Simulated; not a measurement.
System: CsCl-type CuZn. Method: PBE (PAW).

Run with plane-wave cutoff 520 eV, 22×22×22 k mesh, Fermi–Dirac smearing of the program's default width, no spin polarisation, scalar-relativistic PAW data made under PBE.

Computed at the level's own relaxed cell.

```
CELL_PARAMETERS angstrom
      2.96410     0.00000     0.00000
      0.00000     2.96410     0.00000
      0.00000     0.00000     2.96410
ATOMIC_POSITIONS crystal
  Zn 0.50000 0.50000 0.50000
  Cu 0.00000 0.00000 0.00000
```

**Question.** Give the elastic tensor (Voigt notation, GPa, ions relaxed, in the Cartesian axes of the cell as printed).

**Answer.** 
```
  125.0   109.2   109.2     0.0     0.0     0.0
  109.2   125.0   109.2     0.0     0.0     0.0
  109.2   109.2   125.0     0.0     0.0     0.0
    0.0     0.0     0.0    82.3     0.0     0.0
    0.0     0.0     0.0     0.0    82.3     0.0
    0.0     0.0     0.0     0.0     0.0    82.3
```

The computed numbers hold no vibrational or temperature effects.

The program is a first-principles code.
